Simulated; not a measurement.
Consider a periodic stack without vacuum, rock-salt TiN (1 1 0) on tetragonal HfO2 (1 0 0), 1 Mg on Hf sites of the substrate and one O taken out at each interface (film strained to the substrate, started from cuts of the bulks and a machine-learned relaxation; slabs Mg2Hf14O30 and N18Ti18, which can lie off the formulas): substrate slab Mg2Hf14O30, film N18Ti18, surface cells [[0, -1], [2, 0]] and [[1, -1], [1, 2]], film strained by -2.0 and +1.2 %, outermost planes HfO/HfO and NTi/NTi as cut, which need not be the usual terminations and can put a slab off its formula. Its start:

```yaml
crystal:
  lattice:
    - [5.26406, 0.00000, 0.00022]
    - [0.00000, 7.20873, 0.01434]
    - [0.00281, 3.35317, 24.72409]
  atoms:
    - { symbol: Mg, position: [0.57628, 0.28650, 0.04251] }
    - { symbol: Hf, position: [0.59692, 0.72225, 0.06043] }
    - { symbol: Hf, position: [0.14565, 0.96222, 0.10489] }
    - { symbol: Hf, position: [0.06019, 0.41086, 0.10896] }
    - { symbol: O, position: [0.82906, 0.51566, 0.03578] }
    - { symbol: O, position: [0.37621, 0.95918, 0.03071] }
    - { symbol: O, position: [0.34128, 0.52567, 0.06126] }
    - { symbol: O, position: [0.89683, 0.17345, 0.08464] }
    - { symbol: O, position: [0.90785, 0.72591, 0.11327] }
    - { symbol: O, position: [0.37379, 0.19835, 0.11181] }
    - { symbol: O, position: [0.42201, 0.76441, 0.13012] }
    - { symbol: Hf, position: [0.49449, 0.17637, 0.19240] }
    - { symbol: Hf, position: [0.61987, 0.64323, 0.19412] }
    - { symbol: Hf, position: [0.99035, 0.92886, 0.25614] }
    - { symbol: Hf, position: [0.09819, 0.39705, 0.26832] }
    - { symbol: O, position: [0.66893, 0.92450, 0.20637] }
    - { symbol: O, position: [0.72814, 0.40376, 0.16264] }
    - { symbol: O, position: [0.16399, 0.99653, 0.18559] }
    - { symbol: O, position: [0.22618, 0.40344, 0.18792] }
    - { symbol: O, position: [0.81601, 0.18809, 0.26308] }
    - { symbol: O, position: [0.93918, 0.64729, 0.24300] }
    - { symbol: O, position: [0.31862, 0.13970, 0.27182] }
    - { symbol: O, position: [0.43923, 0.56656, 0.26455] }
    - { symbol: Hf, position: [0.57227, 0.14004, 0.33896] }
    - { symbol: Hf, position: [0.51851, 0.61904, 0.34456] }
    - { symbol: Hf, position: [0.04516, 0.84455, 0.39202] }
    - { symbol: Hf, position: [0.00002, 0.36990, 0.40888] }
    - { symbol: O, position: [0.72475, 0.87257, 0.32765] }
    - { symbol: O, position: [0.77826, 0.39892, 0.33630] }
    - { symbol: O, position: [0.20661, 0.79986, 0.32329] }
    - { symbol: O, position: [0.28001, 0.35588, 0.34825] }
    - { symbol: O, position: [0.87859, 0.09532, 0.39670] }
    - { symbol: O, position: [0.80401, 0.61832, 0.40862] }
    - { symbol: O, position: [0.37802, 0.99756, 0.40794] }
    - { symbol: O, position: [0.29417, 0.60073, 0.41675] }
    - { symbol: Hf, position: [0.46750, 0.02955, 0.49298] }
    - { symbol: Hf, position: [0.45786, 0.51317, 0.49810] }
    - { symbol: Mg, position: [0.88623, 0.75893, 0.56395] }
    - { symbol: Hf, position: [0.96003, 0.24947, 0.54019] }
    - { symbol: O, position: [0.60932, 0.76239, 0.50086] }
    - { symbol: O, position: [0.71611, 0.30179, 0.47193] }
    - { symbol: O, position: [0.22358, 0.27143, 0.47495] }
    - { symbol: O, position: [0.70889, 0.04158, 0.55336] }
    - { symbol: O, position: [0.66182, 0.41147, 0.56880] }
    - { symbol: O, position: [0.17341, 0.97991, 0.54314] }
    - { symbol: O, position: [0.12482, 0.53339, 0.53305] }
    - { symbol: N, position: [0.37284, 0.14394, 0.65405] }
    - { symbol: N, position: [0.05015, 0.48372, 0.65342] }
    - { symbol: N, position: [0.72246, 0.80223, 0.65068] }
    - { symbol: N, position: [0.87470, 0.12126, 0.70799] }
    - { symbol: N, position: [0.54459, 0.45149, 0.70951] }
    - { symbol: N, position: [0.21476, 0.78602, 0.71015] }
    - { symbol: N, position: [0.71385, 0.75650, 0.77259] }
    - { symbol: N, position: [0.37937, 0.08917, 0.77228] }
    - { symbol: N, position: [0.04462, 0.42272, 0.77302] }
    - { symbol: N, position: [0.21269, 0.72674, 0.83260] }
    - { symbol: N, position: [0.87624, 0.06362, 0.83250] }
    - { symbol: N, position: [0.54725, 0.39428, 0.83321] }
    - { symbol: N, position: [0.04621, 0.36284, 0.89841] }
    - { symbol: N, position: [0.71139, 0.69647, 0.89606] }
    - { symbol: N, position: [0.37493, 0.03566, 0.89440] }
    - { symbol: N, position: [0.54104, 0.33121, 0.95655] }
    - { symbol: N, position: [0.21016, 0.67477, 0.94891] }
    - { symbol: N, position: [0.87736, 0.00379, 0.95240] }
    - { symbol: Ti, position: [0.54890, 0.95315, 0.70842] }
    - { symbol: Ti, position: [0.20751, 0.28603, 0.70957] }
    - { symbol: Ti, position: [0.87964, 0.61742, 0.71020] }
    - { symbol: Ti, position: [0.69777, 0.31917, 0.65091] }
    - { symbol: Ti, position: [0.37746, 0.64205, 0.65728] }
    - { symbol: Ti, position: [0.04804, 0.97894, 0.65638] }
    - { symbol: Ti, position: [0.88047, 0.56025, 0.83349] }
    - { symbol: Ti, position: [0.54498, 0.89470, 0.83179] }
    - { symbol: Ti, position: [0.21056, 0.23050, 0.83254] }
    - { symbol: Ti, position: [0.04589, 0.92462, 0.77250] }
    - { symbol: Ti, position: [0.71060, 0.25576, 0.77234] }
    - { symbol: Ti, position: [0.38079, 0.58864, 0.77372] }
    - { symbol: Ti, position: [0.20767, 0.16002, 0.95169] }
    - { symbol: Ti, position: [0.88928, 0.51693, 0.95301] }
    - { symbol: Ti, position: [0.53576, 0.84734, 0.94768] }
    - { symbol: Ti, position: [0.38127, 0.52694, 0.89686] }
    - { symbol: Ti, position: [0.03989, 0.86663, 0.89369] }
    - { symbol: Ti, position: [0.71320, 0.20218, 0.89684] }
```

The start was prepared with a machine-learned potential, and the result is one local minimum, with the in-plane cell held and forces under 0.04 eV/Å; the film can end far from its bulk form.

Method: PBE (plane waves to 420 eV, PAW). Spin–orbit coupling is left out; the runs are not spin-polarised; PBE gaps are too small against experiment. Its k-point mesh 5×4×1, Fermi–Dirac width 0.05 eV.

Question: Predict the relaxed interface.

Answer: 
- interface area = 37.9 Å²
- period = 24.23 Å
- heights between the nearest atoms of the two slabs at the two interfaces = 1.73 and 1.77 Å
- Hf–Ti contacts across the interfaces within 1.22 times the sum of covalent radii = 11, mean 3.55 Å
- Mg–Ti contacts across the interfaces within 1.22 times the sum of covalent radii = 6, mean 3.28 Å
- O–Ti contacts across the interfaces within 1.22 times the sum of covalent radii = 6, mean 2.17 Å
- Mg–N contacts across the interfaces within 1.22 times the sum of covalent radii = 2, mean 2.21 Å
